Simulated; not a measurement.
The reference is MoP (space group P-6m2, No. 187; a = 3.241 Å, c = 3.195 Å).

Structures relaxed with PBE/PAW, scalar-relativistic without spin-orbit coupling.

Base:

Simulated powder pattern, Co Kα, λ = 1.79026 Å (kinematic, ideal powder, no thermal factors, no anomalous dispersion; the 8 strongest lines at most, above 2 %, up to 2θ = 90°):

```csv
2θ (°),I/Imax (%),hkl
32.54,19,(001)
37.20,66,(100)
50.24,100,(101)
67.07,26,(110)
68.15,8.1,(002)
76.54,10,(111)
80.28,15,(102)
88.32,21,(201)
```

Modification: N replaces 66.7 % of the P, ordered in a cell of 6 atoms (starting symmetry R32) and fully relaxed.

Starting cell:

```xyz
6
Lattice="-1.5044 -2.6058 2.9667 3.0089 0.0000 2.9667 -1.5044 2.6058 2.9667" Properties=species:S:1:pos:R:3 pbc="T T T"
Mo     0.0000     0.0000     0.0000
Mo     0.0000     0.0000     5.9334
Mo     0.0000     0.0000     2.9667
N      0.0000    -1.7372     4.4501
N     -1.5044     0.8686     4.4501
P      1.5044     0.8686     4.4501
```

After the change:

Simulated powder pattern, Co Kα, λ = 1.79026 Å (kinematic, ideal powder, no thermal factors, no anomalous dispersion; the 8 strongest lines at most, above 2 %, up to 2θ = 90°):

| 2θ (°) | d (Å) | I/Imax (%) | hkl |
|---|---|---|---|
| 35.02 | 2.975 | 31 | (003) |
| 39.71 | 2.636 | 84 | (110) |
| 53.96 | 1.973 | 100 | (113) |
| 72.06 | 1.522 | 22 | (300) |
| 73.98 | 1.488 | 7.7 | (006) |
| 82.70 | 1.355 | 15 | (303) |
| 85.57 | 1.318 | 8.3 | (220) |
| 87.40 | 1.296 | 19 | (116) |

The indices refer to each structure's own conventional cell; one index is shown for lines that coincide. The space group is now R32 (No. 155).

Each cell is one ordered arrangement of few atoms, which overstates ordering effects compared with a random alloy. Whether these cells are dynamically stable was not tested. The final runs are not spin-polarised. An odd electron count without spin: Mo3PN2 and MoP.
